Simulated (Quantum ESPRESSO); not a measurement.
Convergence test for SbPbF7 (P-1, 18 atoms in the cell)

```cif
data_F14Pb2Sb2
_chemical_formula_sum 'Sb2 Pb2 F14'
_space_group_name_H-M_alt 'P-1'
_space_group_IT_number 2
_space_group_name_Hall '-P 1'
_cell_length_a 4.71514
_cell_length_b 7.38347
_cell_length_c 7.64848
_cell_angle_alpha 106.446
_cell_angle_beta 102.315
_cell_angle_gamma 90.268
loop_
_atom_site_label
_atom_site_type_symbol
_atom_site_symmetry_multiplicity
_atom_site_Wyckoff_symbol
_atom_site_fract_x
_atom_site_fract_y
_atom_site_fract_z
_atom_site_occupancy
Sb1 Sb 2 i 0.35314 0.18479 0.28341 1
Pb1 Pb 2 i 0.16851 0.35226 0.79836 1
F1 F 2 i 0.28049 0.56558 0.09068 1
F2 F 2 i 0.05235 0.05517 0.33842 1
F3 F 2 i 0.51258 0.05118 0.82834 1
F4 F 2 i 0.58491 0.19982 0.52298 1
F5 F 2 i 0.65336 0.31605 0.22798 1
F6 F 2 i 0.20776 0.41874 0.39586 1
F7 F 2 i 0.11762 0.18658 0.04802 1
```

Method of the run: PBEsol, GBRV 1.5 ultrasoft (PBESOL) pseudopotentials (plane waves; Quantum ESPRESSO).

The starting cell comes from a database of computed structures (which also holds hypothetical and non-ambient phases and stackings), without a prior relaxation at this level.

Held fixed: ecutwfc = 40 Ry; ecutrho = 200 Ry; occupations = fixed; potentials = {Sb: sb_pbesol_v1.4.uspp.F.UPF, Pb: pb_pbesol_v1.uspp.F.UPF, F: f_pbesol_v1.4.uspp.F.UPF}; K_POINTS = automatic 5 3 3 0 0 0; conv_thr = 1e-10 Ry.

ΔF is the free energy per atom less that of the last row (110).

| nbnd | ΔF (meV/atom) | pressure (GPa) | largest force (eV/Å) | bands | iterations |
|---|---|---|---|---|---|
| 78 | 0.00 | 2.03 | 0.447 | 78 | 13 |
| 79 | 0.00 | 2.03 | 0.447 | 79 | 13 |
| 80 | 0.00 | 2.03 | 0.447 | 80 | 13 |
| 82 | 0.00 | 2.03 | 0.447 | 82 | 13 |
| 86 | 0.00 | 2.03 | 0.447 | 86 | 14 |
| 94 | 0.00 | 2.03 | 0.447 | 94 | 13 |
| 110 | 0.00 | 2.03 | 0.447 | 110 | 13 |

Energy within 0.5 meV/atom of the last row: from nbnd = 78 on, the coarsest one.

Pressure within 1 GPa of the last row: from nbnd = 78 on, the coarsest one. The value it settles on is 2.0 GPa at this level of theory and with the other settings as held.
